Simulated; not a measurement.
The reference is Ti in the hcp (Mg type) structure (space group P6_3/mmc, No. 194; a = 2.9398 Å, c = 4.6540 Å; relaxed with 0.1 eV smearing). Axes: x lies along a and z along c of the hexagonal cell.

Level of theory: plane-wave PAW DFT at the PBE level (unnamed code 420 eV), no spin-orbit coupling.

For the base:

| Quantity | Value |
|---|---|
| Shortest interatomic distance | 2.880 Å |

Perturbation: the cell is stretched by 1.50 % along x with no lateral relaxation, atoms relaxed at fixed cell.

Q: What happens to the largest internal atomic displacement, stress, energy relative to the base and shortest interatomic distance?

A: The largest internal atomic displacement amounts to 0.015 Å; the stress (xx, yy, zz, yz, xz, xy; compression positive) amounts to (-2.3, -1.4, -1.1, 0.0, 0.0, 0.0) GPa; the energy goes up by 1.9 meV/atom; the shortest interatomic distance increases by 0.0024 Å (2.880 Å → 2.883 Å).

The cells carry an imposed strain or load. Stability against distortions was not tested. All final runs are without spin polarisation.
